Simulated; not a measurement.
## TlBr: biaxial strain −1.25 %, plane normal [111], relaxed out of plane

The reference is TlBr in the CsCl type structure (space group Pm-3m, No. 221; a = 3.8395 Å). Axes: x, y, z lie along the cube axes.

It is then changed as follows: compressive biaxial strain of 1.25 % in the plane normal to [111], as in epitaxy on a mismatched substrate; the out-of-plane cell vector and the atoms relax.

All numbers come from LDA (PAW; 420 eV plane waves; no spin-orbit coupling). Settings: 9×9×9 k-points, 0.05 eV Fermi–Dirac smearing.

| quantity | base | changed | shift |
|---|---|---|---|
| volume per atom | 28.30 Å³ | 27.96 Å³ | -0.34 Å³ |
| energy relative to the base (free energy F) | 0 meV/atom | +1.5 meV/atom | +1.5 meV/atom |
| band gap | 1.37 eV | 1.32 eV | -0.05 eV |
| gap character | direct at X | direct at L | – |
| electron mass | 0.12 mₑ along k, 0.19 mₑ across (at X) | 0.11 mₑ along k, 0.18 mₑ across (at L) | – |
| out-of-plane strain | – | +1.31 % | – |
| ratio −ε⊥/ε∥ | – | 1.05 | – |
| mean in-plane stress (compression positive) | – | +0.7 GPa | – |

With Tl present, leaving out spin-orbit coupling can change the band edges. Effective masses come from finite differences of ±0.01 Å⁻¹. Along k means along the line from Γ to the band edge. Whether these cells are dynamically stable was not tested. k-point labels follow each cell's own Brillouin zone: L of the strained cell is the point called X in the cubic one, so the band edges stay where they were.
